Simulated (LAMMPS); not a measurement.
System: a melt made from Si (diamond structure), 216 atoms, at 2110 K and 0 GPa, brought to that temperature within a few picoseconds.

Method: MD with a machine-learned potential, pair style snap, file Si_Zuo_JPCA2020.snap (LAMMPS).

Task: Give the coordination number, the mean frequency of the velocity spectrum, the self-diffusion coefficient of Si (not corrected for cell size; error set to 5 % at least), the volume per atom as this potential yields it.

Result: coordination number: 7.17 (counted to 3.34 Å); mean frequency of the velocity spectrum: 5.1 THz; self-diffusion coefficient of Si (not corrected for cell size; error set to 5 % at least): (3.3 ± 0.2) × 10^-4 cm²/s; volume per atom: 19.75 ± 0.04 Å³.

Caution: enthalpy drifts during the short constant-pressure average, so the volume may be less certain than its error bar says.
